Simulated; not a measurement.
Al on the 1x1 (10-10) surface of wurtzite ZnO (cut with top plane O + Zn), one in a 2x1 cell, started at the site 'top Zn #2'

Host crystal: wurtzite ZnO, with a band gap (PBE, scalar-relativistic without spin-orbit coupling).

All values below come from PBE (plane waves to 420 eV, PAW).

Slab: 33 atoms, 9.4 Å thick at the start under the adsorbate (thin: gaps and levels are the slab's own); k 3x4x1, smearing 0.01 eV, dipole-corrected; 16 atoms held, the rest relaxed; start symmetry kept, larger cells not searched; spin-polarised, no spin-orbit, no U, no dispersion correction. The slab with Al is metallic: bands cross the Fermi level. The starting moment vanished. At the end it is bonded to 2 O + Zn. In PBE it is, or lies within 0.03 eV of, the lowest of the starts that converged.

| Property | Result |
|---|---|
| adsorption energy against an atom of fcc Al | 0.61 eV |
| work function of the top face | 3.86 eV |
| change of the step from the bottom to the top vacuum level, against the clean slab | -0.49 eV |
| energy released by relaxation | 1.20 eV |
| height of the binding atom over the mean of the host atoms within 0.3 Å of the top one | 1.236 Å |
| nearest host atoms of the binding atom | O at 1.90 Å, O at 1.90 Å, Zn at 2.72 Å |
| largest move of a host atom | 0.37 Å |
| note | in the relaxation the adsorbate left its starting site by 0.7 Å |
| cost | about 50 core-minutes (a rough figure) |

A negative adsorption energy means that the adsorbate is more stable on the surface than in its reference.
